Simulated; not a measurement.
The reference is ZrS2 in the CdI2 type structure (space group P-3m1, No. 164; a = 3.635 Å, c = 5.720 Å; layered, stacked along the Cartesian z axis). Axes: x lies along a and z along c of the hexagonal cell.

Method: PBE-D3(BJ)/PAW, without spin-orbit coupling.

Base values:

| Quantity | Value |
|---|---|
| Band gap | 0.66 eV |
| Smallest direct gap | 1.41 eV |

One thing is altered: uniaxial strain ε_zz = +1.00 %, all other strain components held at zero, atoms relaxed at fixed cell.

Question: Estimate the effect on the band gap, stress and smallest direct gap.

Answer: The band gap increases by 0.056 eV, from 0.66 eV to 0.71 eV; the stress (xx, yy, zz, yz, xz, xy; compression positive) comes out as (-0.07, -0.07, -0.40, 0.00, 0.00, 0.00) GPa; the smallest direct gap increases by 0.06 eV to 1.47 eV.

Gaps are read on the SCF mesh and a high-symmetry path. Whether these cells are dynamically stable was not tested.
